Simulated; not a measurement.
**Hypothetical R-3m LuAgTe2: element substitutions**

Consider LuAgTe2 (space group R-3m, No. 166; a = 4.321 Å, c = 21.073 Å (hexagonal axes); a hypothetical phase, not in the database extracts checked).

Each row replaces one element on all its sites; cell and atoms are relaxed.

Calculations: DFT with r2SCAN, PAW potentials and a 500 eV plane-wave cutoff, scalar-relativistic without spin-orbit coupling.

### Question
Only one of these keeps a band gap. Which?
(A) Te → Ga
(B) Lu → Y
(C) Ag → Pd

### Answer
B, Lu → Y. Computed: Te → Ga: zero; Ag → Pd: zero; Lu → Y: 1.18 eV

Spin-orbit coupling, missing from the scalar runs, can matter with Te. Whether these cells are dynamically stable was not tested. As relaxed here, LuGa2Ag, LuPdTe2 and YAgTe2 are hypothetical phases, not in the database extracts checked. The final runs are not spin-polarised. An odd electron count without spin: LuPdTe2. LuGa2Ag changed shape or symmetry markedly on relaxing and may have left the parent's structure type. LuPdTe2 has a high density of states at the Fermi level and may be magnetic at this level.
